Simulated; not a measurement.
## Effect of Sb on a In site (antisite) on InSb

Take a 16-atom supercell of InSb in the rock salt structure (space group Fm-3m, No. 225; a = 6.088 Å) at its relaxed geometry as the base. This is not the zinc blende structure that InSb takes at ambient conditions, and it is metallic here.

Now apply this change: a neutral Sb on a In site (antisite), atoms relaxed at fixed cell.

Level of theory: r2SCAN, no spin-orbit coupling. Settings: 5×5×5 k-points, 0.05 eV Fermi–Dirac smearing.

The largest internal atomic displacement is 0.01 Å and the energy gained by relaxation is 0.00 eV. The mean distance from the defect site to its nearest host atoms hardly moves (from 3.04 Å before relaxation to 3.05 Å after).

Final structure:

```
CELL_PARAMETERS angstrom
      0.00000     6.08800     6.08800
      6.08800     0.00000     6.08800
      6.08800     6.08800     0.00000
ATOMIC_POSITIONS crystal
  Sb 0.00000 0.00000 0.00000
  Sb 0.99932 0.99932 0.50068
  Sb 0.99932 0.50068 0.99932
  Sb 0.99932 0.50068 0.50068
  Sb 0.50068 0.99932 0.99932
  Sb 0.50068 0.99932 0.50068
  Sb 0.50068 0.50068 0.99932
  Sb 0.50000 0.50000 0.50000
  Sb 0.25000 0.25000 0.25000
  In 0.25000 0.25000 0.75000
  In 0.25000 0.75000 0.25000
  In 0.25000 0.75000 0.75000
  In 0.75000 0.25000 0.25000
  In 0.75000 0.25000 0.75000
  In 0.75000 0.75000 0.25000
  In 0.75000 0.75000 0.75000
```

The supercell is small and neutral, with no finite-size correction: defects see their images. No symmetry-breaking start was tried, so stability is untested.
